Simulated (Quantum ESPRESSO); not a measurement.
A self-consistent single point of a defect of Li (1 atoms in the cell) with Quantum ESPRESSO.

Computed with PBEsol, PseudoDojo standard norm-conserving (PBESOL) pseudopotentials (plane waves; Quantum ESPRESSO).

The change in words: 2 x 1 x 1 supercell, one Li atom taken out, nothing relaxed; K_POINTS: automatic 13 13 13 0 0 0 → automatic 7 13 13 0 0 0. Reference geometry:
```
Li
1.0
    1.75023     1.75023     1.75023
   -1.75023     1.75023     1.75023
   -1.75023    -1.75023     1.75023
Li
1
Cartesian
  0.00000   0.00000   0.00000
```

Reference input (self-consistent single point, DFT, PBEsol, plane waves, PseudoDojo standard norm-conserving (PBESOL) pseudopotentials): ecutwfc = 75 Ry; occupations = smearing; smearing = gaussian; degauss = 0.0073499 Ry; potentials = {Li: Li.upf}; K_POINTS = automatic 13 13 13 0 0 0; conv_thr = 1e-09 Ry; mixing_beta = 0.3. This run's input differs from it in these lines:

```diff
@@ -9,4 +9,3 @@
 &SYSTEM
- ibrav = 3,
- A = 3.50047000,
+ ibrav = 0,
  nat = 1,
@@ -25,5 +24,9 @@
 ATOMIC_POSITIONS {crystal}
-Li    0.00000000    0.00000000    0.00000000
+Li    0.50000000    0.00000000    0.00000000
 K_POINTS {automatic}
-13 13 13  0 0 0
+7 13 13  0 0 0
+CELL_PARAMETERS {angstrom}
+  -3.50047000     3.50047000     3.50047000
+   1.75023500    -1.75023500     1.75023500
+   1.75023500     1.75023500    -1.75023500
```

Output, abridged:

```
     Self-consistent Calculation

     iteration #  1     ecut=    75.00 Ry     beta= 0.30

     Threshold (ethr) on eigenvalues was too large:
     Diagonalizing with lowered threshold

     total energy              =     -14.27230615 Ry
     estimated scf accuracy    <       0.00420359 Ry

     iteration #  2     ecut=    75.00 Ry     beta= 0.30

     total energy              =     -14.27196770 Ry
     estimated scf accuracy    <       0.00166454 Ry

     iteration #  3     ecut=    75.00 Ry     beta= 0.30

     total energy              =     -14.27204624 Ry
     estimated scf accuracy    <       0.00000717 Ry

     iteration #  4     ecut=    75.00 Ry     beta= 0.30

     total energy              =     -14.27204681 Ry
     estimated scf accuracy    <       0.00000018 Ry

     iteration #  5     ecut=    75.00 Ry     beta= 0.30

     total energy              =     -14.27204683 Ry
     estimated scf accuracy    <       0.00000003 Ry

     iteration #  6     ecut=    75.00 Ry     beta= 0.30
     End of self-consistent calculation

     Number of k-points >= 100: set verbosity='high' to print the bands.

     the Fermi energy is    -0.9779 ev

!    total energy              =     -14.27204683 Ry
     estimated scf accuracy    <          3.8E-10 Ry
     smearing contrib. (-TS)   =      -0.00022055 Ry
     internal energy E=F+TS    =     -14.27182628 Ry

     convergence has been achieved in   6 iterations

     Forces acting on atoms (cartesian axes, Ry/au):

     atom    1 type  1   force =     0.00000000    0.00000000    0.00000000

     Total force =     0.000000     Total SCF correction =     0.000000

          total   stress  (Ry/bohr**3)                   (kbar)     P=       -7.28
  -0.00005933  -0.00000000  -0.00000000           -8.73       -0.00       -0.00
   0.00000000  -0.00004461  -0.00006138            0.00       -6.56       -9.03
  -0.00000000  -0.00006138  -0.00004461           -0.00       -9.03       -6.56

   JOB DONE.
```

The run converged in 6 iterations. Against the reference run, bcc Li, the free energy rises by 496 meV/atom. With one of the cell's two atoms gone, every second lattice site is empty, so this is the energy of a half-empty, unrelaxed lattice and not the formation energy of an isolated vacancy.

The starting cell has typed, rounded lattice constants, without a prior relaxation at this level. Its lattice was rescaled by up to half a per cent.

Cost on one core of a shared machine: roughly 60 s.
